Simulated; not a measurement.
Defect: Sr vacancy in SrMoO4 (C2/c), charge state -2. Level of theory: PBE, PAW (plane waves to 420 eV).

Settings: 96 host sites, the relaxed PBE lattice, the Γ point alone, smearing 0.01 eV, spin-restricted, no image-charge correction. No zero-point or tunnelling terms. The charge state is imposed; whether it is stable for some Fermi level was not computed. Forms of the defect that were not tried may lie lower.

Barriers: single points on a 2×2×2 k-point mesh shifted by half a step at the bands' geometries.

The step: one Sr atom jumps into the vacancy from a nearby Sr site. Atoms about the jump, Cartesian Å from the middle of the jump, before and after:

```
atom     x0     y0     z0     x1     y1     z1
----  -----  -----  -----  -----  -----  -----
Sr1    0.91  -1.45   0.90  -0.91   1.45  -0.90
O2    -1.51  -0.64   0.67  -1.62  -0.42   0.62
O3     1.62   0.42  -0.62   1.51   0.64  -0.66
O4    -0.43  -0.64  -2.59  -0.51  -0.56  -2.48
O5     0.51   0.56   2.48   0.43   0.64   2.59
O6     1.37  -2.55  -1.46   1.31  -2.64  -1.63
O7    -1.31   2.64   1.63  -1.37   2.55   1.46
Mo8    1.00  -1.59  -2.93   0.93  -1.54  -2.93
Mo9   -0.93   1.54   2.93  -1.00   1.59   2.93
O10   -0.57  -3.59   0.47  -0.66  -3.70   0.42
O11    0.66   3.70  -0.42   0.57   3.59  -0.47
O12   -3.57   0.42  -1.31  -3.42   0.56  -1.38
O13    3.42  -0.56   1.38   3.57  -0.42   1.31
Mo14  -2.94  -1.59   1.01  -2.92  -1.52   1.00
Mo15   2.92   1.52  -1.00   2.94   1.59  -1.01
```

**Question.** Predict the transition state.

**Answer.** 
```
atom      x      y      z
----  -----  -----  -----
Sr1   -0.02  -0.01   0.00
O2    -2.02  -0.58   0.90
O3     2.00   0.58  -0.87
O4    -0.41  -0.56  -2.43
O5     0.39   0.56   2.42
O6     1.34  -2.53  -1.54
O7    -1.36   2.53   1.55
Mo8    0.99  -1.56  -2.96
Mo9   -1.00   1.56   2.97
O10   -0.69  -3.59   0.43
O11    0.68   3.59  -0.43
O12   -3.50   0.43  -1.34
O13    3.49  -0.44   1.35
Mo14  -3.26  -1.77   1.12
Mo15   3.24   1.77  -1.11
```
It lies 1.67 eV above the start and 1.67 eV above the end. The check of the saddle point's order was inconclusive, and it lies on a symmetry element of the cell, where a band can be held.
